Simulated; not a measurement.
Start of a relaxation of (Al,Ga,In)As alloy cell GaInAs2 (zinc blende start), prepared with a machine-learned potential:

```
CELL_PARAMETERS angstrom
     -0.00148     5.97923     5.98016
      5.97942    -0.00061     5.97928
      5.97862     5.97755     0.00020
ATOMIC_POSITIONS crystal
  In 0.99472 0.00522 0.00022
  Ga 0.99728 0.00386 0.50106
  In 0.99824 0.49738 0.00315
  In 0.99705 0.49747 0.50161
  Ga 0.50171 0.00209 0.99643
  Ga 0.50376 0.00100 0.49745
  Ga 0.50459 0.49576 0.00192
  In 0.50180 0.49722 0.50155
  As 0.13728 0.11160 0.13700
  As 0.13900 0.11275 0.61388
  As 0.14506 0.62053 0.11827
  As 0.11743 0.64410 0.61927
  As 0.60836 0.12981 0.12995
  As 0.63110 0.11007 0.62872
  As 0.61396 0.63724 0.11468
  As 0.61305 0.63693 0.63786
```

These are PBE (plane waves to 420 eV, PAW) values and carry that method's errors. Spin–orbit coupling is left out. Its k-point mesh 4×4×4, Fermi–Dirac width 0.01 eV.

Held fixed: nothing of the cell; free forces relaxed under 0.03 eV/Å.

**Question.** What does it relax into, and how much energy is released?

**Answer.** The energy falls by 0.053 eV, and the end has space group Ima2.

```
CELL_PARAMETERS angstrom
     -0.00375     5.97654     5.96371
      5.97618    -0.00341     5.96337
      5.97265     5.97268     0.00012
ATOMIC_POSITIONS crystal
  In 0.99925 0.00093 0.00033
  Ga 0.00068 0.00042 0.49995
  In 0.99992 0.49955 0.00062
  In 0.99972 0.49969 0.50064
  Ga 0.49998 0.99984 0.00046
  Ga 0.50000 0.99990 0.50048
  Ga 0.50052 0.50062 0.99996
  In 0.50095 0.49930 0.50032
  As 0.13477 0.11545 0.13489
  As 0.13477 0.11556 0.61572
  As 0.14095 0.62010 0.11983
  As 0.12015 0.64088 0.61983
  As 0.61151 0.12987 0.12971
  As 0.62991 0.11153 0.62971
  As 0.61575 0.63467 0.11572
  As 0.61557 0.63474 0.63485
```
